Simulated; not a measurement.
Consider the energy of one form of ScAl3N4 over another. The value is E(A) − E(B), in meV per atom.

A: ScAl3N4 (P-6m2), 8 atoms in the cell; this is a structure built by hand that this text hasn't matched to a measured one, k-point mesh 12×12×4 on the run's own vectors.
```xyz
8
Lattice="3.4562 0.0000 0.0000 -1.7281 2.9932 0.0000 0.0000 0.0000 8.4497" Properties=species:S:1:pos:R:3 pbc="T T T"
Al     1.7281     0.9977     6.4269
Al     0.0000     0.0000     0.0000
N      1.7281     0.9977     0.0000
N      0.0000     0.0000     2.0030
Al     1.7281     0.9977     2.0228
Sc     0.0000     0.0000     4.2249
N      1.7281     0.9977     4.2249
N      0.0000     0.0000     6.4467
```

B: ScAl3N4 (P3m1), 8 atoms in the cell; this is a structure built by hand that this text hasn't matched to a measured one, k-point mesh 12×12×4 on the run's own vectors.
```xyz
8
Lattice="3.2176 0.0000 0.0000 -1.6088 2.7865 0.0000 0.0000 0.0000 10.3348" Properties=species:S:1:pos:R:3 pbc="T T T"
Al     0.0000     0.0000     0.1214
Al     0.0000     1.8577     2.5854
N      0.0000     0.0000     2.0367
N      0.0000     1.8577     4.5028
Al     0.0000     0.0000     5.0522
Sc     0.0000     1.8577     7.7230
N      0.0000     0.0000     6.9513
N      0.0000     1.8577     9.8859
```

All numbers come from an electronic-structure code, plane waves with PAW, the program's default PAW set, cutoff 420 eV, 500 eV for r2SCAN. The structures are at rest with PBE; other levels are single points on them. HSE06 runs on coarser k-point meshes, mended by the PBE difference between the two meshes. Neutral cells; Fermi-Dirac smearing of at most 0.05 eV in the solids, energies taken to zero width. The lattices are those relaxed with PBE, so at other levels the solids can be strained, which adds to the spread. A dispersion term (D3(BJ), or D4 for r2SCAN) was computed beside these levels and is taken off wherever the name lacks it. Static lattices, no vibrational contributions. No structure search was made; lower ones may exist. No phonons were computed, so the higher form may be unstable once its symmetry is let go.

**Question.** Give the value at the level r2SCAN.

**Answer.** 70 meV/atom for A less B, so ScAl3N4 (P3m1) (B) lies lower.

**Question.** What do the other levels give, and how wide is the spread?

**Answer.** 
| Functional | value (meV/atom) | less r2SCAN |
|---|---|---|
| HSE06 | 62 | -8 |

The levels span 8 meV/atom, from HSE06 (62) to r2SCAN (70).
